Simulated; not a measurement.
Start of a relaxation of TiSe2 on CaF2-ML (TiSe2 octahedral (1T); CaF2-ML a predicted or substrate-bound sheet, here free; layers strained to one cell):

```
CELL_PARAMETERS angstrom
      3.59184     0.00000     0.00000
     -1.79592     3.11062     0.00000
      0.00000     0.00000    26.10000
ATOMIC_POSITIONS crystal
  F  0.66667 0.33333 0.34483
  Ca 0.00000 0.00000 0.38123
  F  0.33333 0.66667 0.41762
  Se 0.33333 0.66667 0.53640
  Ti 0.66667 0.33333 0.59579
  Se 0.00000 0.00000 0.65517
```

Level of theory: PBE (plane waves to 420 eV, PAW). Spin–orbit coupling is left out; the runs are not spin-polarised. Its k-point mesh 15×15×1, Fermi–Dirac width 0.05 eV. A dipole correction is on.

Without a dispersion term the force test is met over a range of spacings. Held fixed: the whole cell; free forces relaxed under 0.012 eV/Å.

Question: What does it relax into, and how much energy is released?

Answer: The energy falls by 0.059 eV, and the end has space group P3m1, which the start had and the run cannot lower; the largest move of an atom within the cell is 0.505 Å (Se4).

```
CELL_PARAMETERS angstrom
      3.59184     0.00000     0.00000
     -1.79592     3.11062     0.00000
      0.00000     0.00000    26.10000
ATOMIC_POSITIONS crystal
  F  0.66667 0.33333 0.32581
  Ca 0.00000 0.00000 0.36276
  F  0.33333 0.66667 0.39973
  Se 0.33333 0.66667 0.55577
  Ti 0.66667 0.33333 0.61425
  Se 0.00000 0.00000 0.67272
```
